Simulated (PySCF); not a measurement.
PySCF 2.14.0, B3LYP/def2-svp: Ba(SH)(k2OAc) (CC1[O][Ba]([SH])<-[O]=1), 10 atoms. The geometry is a generated start, not checked to be a minimum at this level.

```
Quantity                                                  Result
-------------------------------  -------------------------------
task                                                      energy
method                                                     b3lyp
basis                                                   def2-svp
mol.max_memory                                           7000 MB
mf.init_guess                                    minao (default)
mf.DIIS                                          CDIIS (default)
mf.diis_space                                        8 (default)
mf.conv_tol                                      1e-09 (default)
mf.grids.level                                       3 (default)
effective core potentials        those of the basis set, past Kr
basis functions (reference run)                              117
grid points (reference run)                               138440
```

```xyz
10

Ba    -0.3235     2.2828     0.0537
S      0.1453     1.8481    -2.7006
H     -0.0334     3.0467    -3.2409
C      0.1134    -1.6840     0.9242
C     -0.0799    -0.1844     0.7565
O     -1.2271     0.2405     0.5174
O      0.9203     0.5490     0.8575
H      0.9550    -1.8728     1.5851
H     -0.7997    -2.1282     1.3080
H      0.3296    -2.0978    -0.0608
```
Charge 0, spin multiplicity 1.

The reference run uses exact four-centre integrals. Each setting ran once; only counts and results are compared.

Measured:

| setting | energy against the reference |
|---|---|
| COSX exchange (sgx_fit, pjs) with fitted J, mf.with_df.grids_level_i = 1, mf.with_df.grids_level_f = 4 | −0.30 meV/atom |
| COSX exchange (sgx_fit, pjs) with fitted J, mf.with_df.grids_level_i = 1, mf.with_df.grids_level_f = 3 | −0.31 meV/atom |
| COSX exchange (sgx_fit, pjs) with fitted J, mf.with_df.grids_level_i = 1, mf.with_df.grids_level_f = 2 (default) | −0.17 meV/atom |

How far does the result lie from the reference with COSX exchange (sgx_fit, pjs) with fitted J, mf.with_df.grids_level_i = 1, mf.with_df.grids_level_f = 1?

energy against the reference: −0.55 meV/atom. Total energies are compared; such shifts often cancel in part in energy differences. sgx_fit (COSX, pjs=True) fits J as well, so its difference is the sum of the grid's shift in exchange and the fit's in Coulomb.
